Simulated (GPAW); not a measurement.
A relaxation of the atoms of GaP (zinc blende, with one atom displaced so that the start is R3m; 2 atoms in the cell) with GPAW.

Computed with PBE, GPAW PAW datasets PBE (gpaw-data 1.0.1) (plane waves; GPAW).

The change in words: one atom moved by 0.15 angstrom; convergence.density: default → 1e-05 e/electron; optimizer: default → BFGS; fmax: default → 0.001 eV/Å. Reference geometry:
```xyz
2
Lattice="0.0000 2.7332 2.7332 2.7332 0.0000 2.7332 2.7332 2.7332 0.0000" Properties=species:S:1:pos:R:3 pbc="T T T"
Ga     0.0000     0.0000     0.0000
P      1.3666     1.3666     1.3666
```

Reference input (self-consistent single point, DFT PBE, plane waves, GPAW PAW datasets PBE (gpaw-data 1.0.1)): mode = pw; ecut = 550 eV; xc = PBE; kpts = 8 8 8; mesh shift (steps) = 0 0 0; occupations.name = fermi-dirac; occupations.width = 0.02 eV; nbands = -4; convergence.bands = -2; symmetry.symmorphic = false; symmetry.tolerance = 0.0005; maxiter = 100. This run's input differs from it in these lines:

```diff
@@ -1,2 +1,3 @@
 from ase import Atoms
+from ase.optimize import BFGS
 from ase.units import GPa
@@ -8,3 +9,3 @@
                     [2.733175, 2.733175, 0.000000]],
-              scaled_positions=[[0.000000, 0.000000, 0.000000],
+              scaled_positions=[[0.015843, 0.015843, 0.015843],
                                 [0.250000, 0.250000, 0.250000]],
@@ -17,3 +18,3 @@
             nbands=-4,
-            convergence={'bands': -2},
+            convergence={'density': 1e-05, 'bands': -2},
             symmetry={'symmorphic': False, 'tolerance': 0.0005},
@@ -23,2 +24,8 @@
 atoms.calc = calc
+
+opt = BFGS(atoms, logfile='-')
+converged = opt.run(fmax=0.001, steps=40)
+print('Relaxation converged:', converged)
+print('Cell:', atoms.cell.cellpar().round(4))
+print(atoms.get_scaled_positions().round(5))
```

Output, abridged:

```
     iter     time        total  log10-change:
                         energy   eigst   dens
iter:   1 --:--:--    -9.080978   +0.62
iter:   2 --:--:--    -9.053268   -0.79  -0.81
iter:   3 --:--:--    -8.922152   -1.15  -0.83
iter:   4 --:--:--    -8.897978   -2.41  -1.30
iter:   5 --:--:--    -8.910019   -2.04  -1.26
iter:   6 --:--:--    -8.899569   -2.63  -1.60
iter:   7 --:--:--    -8.899389   -4.17  -2.21
iter:   8 --:--:--    -8.899044c  -3.98  -2.16
iter:   9 --:--:--    -8.899031c  -5.17  -2.99
iter:  10 --:--:--    -8.899031c  -6.35  -3.36
iter:  11 --:--:--    -8.899034c  -6.16  -3.39
iter:  12 --:--:--    -8.899034c  -7.17  -4.05
iter:  13 --:--:--    -8.899034c  -8.01c -4.13
iter:  14 --:--:--    -8.899034c  -8.38c -4.18
iter:  15 --:--:--    -8.899034c  -7.91c -4.28
iter:  16 --:--:--    -8.899034c  -9.01c -4.76
iter:  17 --:--:--    -8.899034c -10.16c -4.84
iter:  18 --:--:--    -8.899034c  -9.50c -4.86
iter:  19 --:--:--    -8.899034c  -9.16c -5.01c
Converged after 19 iterations.

Dipole moment: (-4.294136, -4.294136, -4.294136) |e|*Ang

Energy contributions relative to reference atoms: (reference = -62187.585188)

Kinetic:        +24.706043
Potential:      -21.645890
External:        +0.000000
XC:             -11.975257
Entropy (-ST):   -0.000000
Local:           +0.016070
SIC:             +0.000000
--------------------------
Free energy:     -8.899034
Extrapolated:    -8.899034

Showing only first 2 kpts
 Kpt  Band  Eigenvalues  Occupancy
  0     2      5.11903    2.00000
  0     3      5.11903    2.00000
  0     4      6.67882    0.00000
  0     5      8.63490    0.00000

  1     2      3.35939    2.00000
  1     3      4.47253    2.00000
  1     4      7.80498    0.00000
  1     5      9.04331    0.00000

Fermi level: 5.66341

Gap: 1.217 eV
Transition (v -> c):
   [... lines left out ...]
Direct gap: 1.560 eV
Atomic positions and initial magnetic moments
Free energy:     -8.997973
Fermi level: 5.66341
Gap: 1.436 eV
Direct gap: 1.664 eV
Atomic positions and initial magnetic moments
Free energy:     -9.044178
Fermi level: 5.66341
Gap: 1.647 eV
   [... lines left out ...]

BFGS:    4 --:--:--       -9.046190        0.000837
Relaxation converged: True
Cell: [ 3.8653  3.8653  3.8653 60.     60.     60.    ]
[[0.00793 0.00793 0.00793]
 [0.25792 0.25792 0.25792]]
Energy (eV): -9.04619
Stress tensor:
    -0.023107    -0.000009    -0.000009
    -0.000009    -0.023107    -0.000009
    -0.000009    -0.000009    -0.023107
Stress (GPa, Voigt): [-3.7021e+00 -3.7021e+00 -3.7021e+00 -1.5000e-03 -1.5000e-03 -1.5000e-03]
```

The run converged. GPAW prints stress with tension positive. 

Summary of the result:
- Free energy E − TS (from the program's reference atoms) = -9.0462 eV
- Top of the valence band (on the code's own zero) = 4.86 eV
- Gap on the k-point mesh = 1.68 eV
- Pressure = 3.70 GPa
- Relaxation steps = 4

The starting cell has typed, rounded lattice constants, without a prior relaxation at this level. Its lattice was rescaled by up to half a per cent. For this run, on top of that: one atom moved by 0.15 angstrom. The cell was held fixed, and the atoms went back to their zinc-blende positions relative to each other, with the pair as a whole slightly shifted.

Cost on one core of a shared machine: roughly 70 s.
